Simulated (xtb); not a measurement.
xtb 6.7.1, GFN2-xTB: Al2(mu-Cl)2(NMe2)4 (C[N](C)[Al]([Cl])[N](C)C.C[N](C)[Al]([Cl])[N](C)C), 40 atoms. The geometry is a generated start, not checked to be a minimum at this level.

```json
{
 "method": "GFN2-xTB",
 "--acc": "1 (default)",
 "--etemp (K)": "300 (default)",
 "detailed input (--input)": "none: ANC optimiser, Lindh (1995) Hessian, microcycle=20, maxdispl=1.0, hlow=0.01 (default)",
 "basis_functions": "112",
 "valence_electrons": "96"
}
```

The structure is relaxed from this start with --opt LEVEL for the levels crude, sloppy, loose, lax, normal, tight, vtight, extreme, once each. Up to the end of the extreme run atoms move by at most 2.1 Å along an axis.

Question: Which level is enough to come within 20 meV of the tightest end point?

Answer: lax: 69 cycles against 94, ending 2.3 meV above.

| level | cycles | energy above the extreme run (meV) | gradient norm (eV/Å) |
|---|---|---|---|
| crude | 1 | 110 | 0.16 |
| sloppy | 1 | 110 | 0.16 |
| loose | 1 | 110 | 0.16 |
| lax | 69 | 2.3 | 0.086 |
| normal | 79 | 0.15 | 0.015 |
| tight | 81 | 0.087 | 0.0060 |
| vtight | 91 | under 0.01 | 0.0017 |
| extreme | 94 | — | 0.00087 |
